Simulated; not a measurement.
## Thickness series in PbF2

Take PbF$_{2}$ in the fluorite structure (space group Fm-3m, No. 225; a = 6.001 Å) as the base. Axes: x, y, z lie along the cube axes.

Free-standing slabs (3 atom(s) a layer) normal to [111] with 15 Å of vacuum; in-plane cell held at bulk.

Levels (PAW, earlier PAW set): PBE (420 eV, scalar-relativistic without spin-orbit coupling); r2SCAN (500 eV, no SOC).

The base cell above is that of PBE; each level relaxes its own structures.

```csv
case,"smallest direct gap, PBE","smallest direct gap, r2SCAN"
1 layer,4.32 eV,4.81 eV
2 layers,4.62 eV,5.23 eV
3 layers,4.31 eV,4.77 eV
4 layers,4.36 eV,4.88 eV
5 layers,4.31 eV,4.80 eV
6 layers,4.30 eV,4.80 eV
```

PBE lies below r2SCAN in every row, by roughly 0.5 eV to 0.6 eV. Both give the widest gap at 2 layers. The slabs were run on a 9×9×1 k-mesh whose convergence wasn't tested, so differences of about 0.01 eV between thicknesses don't set an order.

With Pb present, leaving out spin-orbit coupling can change the band edges. No phonon test of stability was made.
